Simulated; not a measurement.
Consider a 16-atom cell of (Si,Ge)C started in the wurtzite structure, site fractions Si 0.250, Ge 0.750, short-range order -0.11 in the first shell of the mixed sites (0 is random, a negative value favours unlike neighbours), space group Cc at the end. Its start:

```
CELL_PARAMETERS angstrom
     -3.22029     0.00000    -5.23893
      3.21805     0.00000    -5.23755
      3.21917    -5.57530     0.00069
ATOMIC_POSITIONS crystal
  Si 0.91439 0.58346 0.33105
  Ge 0.41489 0.08328 0.32986
  Ge 0.91276 0.57875 0.83486
  Ge 0.41934 0.08263 0.83686
  Si 0.83334 0.16451 0.16895
  Ge 0.33502 0.66314 0.17014
  Ge 0.83247 0.16949 0.66314
  Ge 0.32790 0.66361 0.66514
  C  0.73729 0.39525 0.32725
  C  0.21631 0.90315 0.32916
  C  0.72800 0.38555 0.84432
  C  0.23091 0.89405 0.83440
  C  0.13715 0.48231 0.17084
  C  0.66004 0.97250 0.17275
  C  0.13368 0.47987 0.65568
  C  0.64651 0.97845 0.66560
```

Values marked by level come from PBE (plane waves to 420 eV, PAW); PBE with spin-orbit coupling (plane waves to 420 eV, PAW); HSE06 (plane waves to 420 eV, PAW). Geometries and values that name no level are of the first. Values not marked SOC have no spin–orbit coupling; PBE gaps are too small against experiment. Its k-point mesh 5×5×4, Fermi–Dirac width 0.01 eV. HSE06 ran on meshes of its own (3×3×3); its edges and gaps are taken over the mesh and over extra points off it, mostly where PBE has its edges.

Problem. Predict the alloy's volume, bond lengths and gap.

Solution. 
* **volume per atom**: 11.76 Å³
* **C–Ge bonds**: 1.987 Å on average, from 1.965 to 2.007 (24)
* **C–Si bonds**: 1.918 Å on average, from 1.905 to 1.936 (8)
* **PBE gap over the mesh and listed points off it**: 2.38 eV
* **HSE06 gap (3×3×3 mesh)**: 3.26 eV
* **PBE+SOC gap over the mesh and listed points off it**: 2.38 eV
